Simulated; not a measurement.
## (MgS)4/(MgSe)5 zinc blende (111) superlattice on Ge (MgS and MgSe held in this type, which need not be the stable form)

A (111) superlattice of 4 double layers of MgS and 5 of MgSe (both in the zinc blende type), in-plane lattice that of Ge; the cell holds Mg9S4Se5 (MgS and MgSe held in this type, which need not be the stable form). Offsets are the edge of MgSe less that of MgS.

Values marked by level come from PBE (plane waves to 420 eV, PAW); HSE06 (plane waves to 420 eV, PAW). Geometries and values that name no level are of the first. No spin–orbit coupling; PBE gaps are too small against experiment. Its k-point mesh 9×9×1, Fermi–Dirac width 0.01 eV. HSE06 ran on meshes of its own (6×6×2); its edges and gaps are taken over the mesh and over extra points off it, mostly where PBE has its edges.

* **period**: 30.88 Å
* **in-plane lattice vector**: 4.075 Å
* **strain of bulk MgS held on this lattice, in plane and along the normal**: +1.14 %, then -0.84 %
* **strain of bulk MgSe held on this lattice, in plane and along the normal**: -3.87 %, then +2.98 %
* **PBE gap of the superlattice over the mesh and listed points off it**: 2.47 eV
* **slope of the mean potential energy in MgS**: +2.4 MV/cm × e
* **slope of the mean potential energy in MgSe**: -1.7 MV/cm × e
* **valence offset, MgSe less MgS (PBE)**: +0.75 eV
* **valence offset, MgSe less MgS (HSE06 edges on the PBE line-up)**: +0.82 eV

```xyz
18
Lattice="4.0750 0.0000 0.0000 -2.0375 3.5290 0.0000 0.0000 0.0000 30.8785" Properties=species:S:1:pos:R:3 pbc="T T T"
Mg     0.0000     0.0000     0.0280
S      0.0000     0.0000     2.4926
Mg     0.0000     2.3527     3.2910
S      0.0000     2.3527     5.7554
Mg     2.0375     1.1763     6.5552
S      2.0375     1.1763     9.0195
Mg     0.0000     0.0000     9.8193
S      0.0000     0.0000    12.2840
Mg     0.0000     2.3527    13.0812
Se     0.0000     2.3527    15.6703
Mg     2.0375     1.1763    16.6456
Se     2.0375     1.1763    19.2348
Mg     0.0000     0.0000    20.2104
Se     0.0000     0.0000    22.7998
Mg     0.0000     2.3527    23.7755
Se     0.0000     2.3527    26.3649
Mg     2.0375     1.1763    27.3403
Se     2.0375     1.1763    29.9291
```
